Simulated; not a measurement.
Defect: interstitial H in hcp Zn, neutral cell. Computed with PBE, PAW (plane waves to 420 eV).

36-site cell at the relaxed PBE lattice, a 2×2×2 k-point mesh shifted by half a step along c, smearing 0.10 eV, spin-restricted, no finite-size correction. Energies are static. Sites that were not tried may lie lower.

Barriers: single points on a 4×4×3 k-point mesh shifted by half a step along c at the bands' geometries.

The step: a concerted move, in which H travels most; the atom moves 1.40 Å along (0.00, 0.00, 0.28) of the unit cell; the moving atom starts with neighbours 3 Zn at 1.84, Zn at 1.99 Å and ends with 3 Zn at 1.85, Zn at 1.96 Å.

Q: What migration barrier of this step does PBE, PAW give?

A: 121 meV, the same both ways. This hangs strongly on the k-point mesh: the coarser mesh on which the band was relaxed gives 0.084 eV, and no denser mesh was run to show convergence. At the saddle the moving atom has neighbours 3 Zn at 1.69 Å. The saddle point's order was not checked, and it lies on a symmetry element of the cell, where a band can be held.
